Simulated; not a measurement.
AlAs (F-43m), r2SCAN with spin-orbit coupling, rigid bands. Band gap 1.72 eV, N_c = 1.69e19 cm⁻³ and N_v = 2.37e19 cm⁻³ at 300 K, conductivity masses of 0.331 mₑ (electrons) and 0.593 mₑ (holes). Take k_BT = 0.02585 eV.

### Question
What thermal injection velocity √(2k_BT/πm) limits a ballistic channel?

### Answer
9.35e6 cm/s for electrons and 6.99e6 cm/s for holes, a ratio of √(m_h/m_e) = 1.34, for dilute carriers.

### Question
Find the intrinsic carrier density and the intrinsic Fermi level.

### Answer
n_i = √(N_c N_v) exp(−E_g/2k_BT) = 2.00e19 × exp(−33.27) = 7.1e4 cm⁻³. The level lies (k_BT/2) ln(N_v/N_c) = 4 meV from mid-gap (positive towards the conduction band). Each 0.1 eV added to the gap lowers n_i by a factor of 6.9.

### Question
What built-in voltage has an abrupt junction with N_A = 1e16 and N_D = 1e18 cm⁻³, all dopants ionised?

### Answer
V_bi = E_g/e − (k_BT/e) ln(N_c N_v/(N_A N_D)) = 1.72 − 0.02585 × 10.60 = 1.45 V, for the computed gap.

Rigid bands with the computed gap; masses take one relaxation time for all states.
